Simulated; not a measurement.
# Li, response to strain

Start from Li in the bcc (W type) structure (space group Im-3m, No. 229; a = 3.4352 Å; relaxed with 0.1 eV smearing). Axes: x, y, z lie along the cube axes.

Strains are applied to the cell and any free atomic positions relax.

All numbers come from plane-wave PAW DFT at the PBE level (unnamed code 420 eV), scalar-relativistic without spin-orbit coupling.

Notes on the quantities. pressure: mean of the normal stresses, compression positive; energy relative to the base: free energy F.

```tsv
variant	pressure	energy relative to the base	shortest interatomic distance
base	0.0 GPa	0 meV/atom	297.5 pm
uniaxial strain ε_zz = −3.00 %	0.4 GPa	+0.9 meV/atom	294.6 pm
uniaxial strain ε_zz = −2.50 %	0.4 GPa	+0.6 meV/atom	295.0 pm
uniaxial strain ε_zz = −1.50 %	___	+0.2 meV/atom	___
uniaxial strain ε_zz = +0.50 %	-0.1 GPa	0.0 meV/atom	298.0 pm
uniaxial strain ε_zz = +1.00 %	-0.1 GPa	+0.1 meV/atom	298.5 pm
uniaxial strain ε_zz = +1.50 %	___	+0.2 meV/atom	299.0 pm
uniaxial strain ε_zz = +2.00 %	-0.3 GPa	+0.3 meV/atom	___
uniaxial strain ε_zz = +2.50 %	-0.3 GPa	+0.5 meV/atom	300.0 pm
uniaxial strain ε_zz = +3.00 %	-0.4 GPa	+0.8 meV/atom	300.5 pm
```

**Question.** What belongs in the blanks?

**Answer.** 
- uniaxial strain ε_zz = −1.50 %, pressure: 0.2 GPa
- uniaxial strain ε_zz = −1.50 %, shortest interatomic distance: 296.0 pm
- uniaxial strain ε_zz = +1.50 %, pressure: -0.2 GPa
- uniaxial strain ε_zz = +2.00 %, shortest interatomic distance: 299.5 pm

No phonon test of stability was made.
